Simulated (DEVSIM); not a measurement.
Structure: illuminated In0.49Ga0.51P p-on-n cell, one wavelength, at 250 K.

| layer (left to right) | material | thickness (μm) | Nd (cm⁻³) | Na (cm⁻³) | τn (s) | τp (s) | absorption coefficient (cm⁻¹) |
|---|---|---|---|---|---|---|---|
| 1 | In0.49Ga0.51P | 0.170 | - | 3e18 | 4.5e-12 | 8.1e-12 | 14000 |
| 2 | In0.49Ga0.51P | 0.590 | 2.3e16 | - | 3e-10 | 3e-10 | 14000 |

Left contact: ohmic, minority electron recombination velocity 70 cm/s. Right contact: ohmic, minority hole recombination velocity 1e5 cm/s. Voltage is applied to the left contact. Recombination: SRH at mid-gap, radiative, Auger. Light enters at the left, 1.1e17 photons cm⁻² s⁻¹, one pass, no reflection. Mobility is constant in doping.

Constants are typed, rounded textbook-type inputs, not results; the design itself was drawn at random and stands for no fabricated device. Values at 300 K; Nc and Nv go as T^1.5, mobilities as T to minus their exponent, the gap by Varshni's rule with the affinity fixed.

```tsv
parameter	In0.49Ga0.51P
gap (eV)	1.89
affinity (eV)	4
permittivity	11.8
Nc (cm⁻³)	9e17
Nv (cm⁻³)	1.3e19
μn (cm²/Vs)	1500
μp (cm²/Vs)	80
T exponent of μn	1.66
T exponent of μp	2
B (cm³/s)	1e-10
Cn (cm⁶/s)	3e-30
Cp (cm⁶/s)	3e-30
Varshni α (eV/K)	0.0005
Varshni β (K)	250
```

Model (solved in DEVSIM): 1D drift-diffusion, Boltzmann statistics, complete ionisation; no tunnelling, impact ionisation, image-force lowering or self-heating.

**Question.** Give the current under light (generator sign).

**Answer.** 
```
V (V)  J (mA/cm²)
-----  ----------
0.00         9.28
0.24         9.12
0.48         8.93
0.74         8.68
0.98         8.41
1.24         7.82
1.26         7.65
1.28         7.38
1.30         6.97
1.32         6.31
1.34         5.25
1.36         3.50
1.38        0.608
1.40        -4.24
```
